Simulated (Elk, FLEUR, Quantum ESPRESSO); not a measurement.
**One structure in several programs: HoPd (Pm-3m, 2 atoms in the cell)**

Self-consistent single point.

```
HoPd
1.0
    3.50247     0.00000     0.00000
    0.00000     3.50247     0.00000
    0.00000     0.00000     3.50247
Ho Pd
1 1
Direct
  0.00000   0.00000   0.00000
  0.50000   0.50000   0.50000
```
Moments meant for the start (each program seeds them in its own way; μB, in the order of the atoms Ho Pd): 4.0 0.0.

All programs got the same cell, k-point mesh and kind of occupations, but not quite the same starting moments: FLEUR began with 3.0 μB on Ho (in Quantum ESPRESSO's words: occupations = smearing; smearing = fermi-dirac; degauss = 0.0099958 Ry; nspin = 2; K_POINTS = automatic 6 6 6 0 0 0); potentials, basis and cutoffs are each program's usual ones.

```
code                                                                                 model  size of the net moment (μB/atom)           cutoff
----------------  ------------------------------------------------------------------------  --------------------------------  ---------------
Quantum ESPRESSO                      PBEsol, SSSP 1.1.2 efficiency (PBE) pseudopotentials                              1.82            60 Ry
Elk               PBEsol, all-electron FP-LAPW, Elk's shipped species files, LAPW+lo basis                              1.80         rgkmax 8
FLEUR                      PBEsol, all-electron FLAPW (FLEUR), scalar-relativistic valence                              1.80  Kmax 3.8 1/bohr
```

The spread over the programs that give each value: size of the net moment within 0.02 μB/atom.

The starting cell comes from a database of computed structures (which also holds hypothetical and non-ambient phases and stackings), without a prior relaxation at this level. Its lattice was rescaled by a random factor within 2.5 % of one. On Quantum ESPRESSO's run: Spin-orbit coupling is off. With one magnetic atom in the cell only a parallel order is possible. With U or open f shells several self-consistent states can exist. The f electrons are in the valence without U or exact exchange, which can misplace them near the Fermi level. Spin-orbit terms, which matter for f shells, are left out. In the base run, with a pressure of about -4 GPa the cell is away from its equilibrium volume at this level.

Q: Why do the programs differ, and what cannot be compared?

A: Differences of this kind can come from the potentials, where these differ, and from what each basis and cutoff leave unconverged. The valence holds different numbers of electrons (Quantum ESPRESSO 39, FLEUR 37). The zero of total energies and Fermi levels follows the potentials and each program's conventions, so they are not compared here. Elk and FLEUR treat all electrons, but the usual bases taken here (sphere radii, linearisation, local orbitals, empty states) were not tested for convergence, so the values are no reference for the others. Site moments depend on each program's spheres or projections; the total moment of the cell does not.

Left out of this page: unnamed code (with a known weakness of the program).
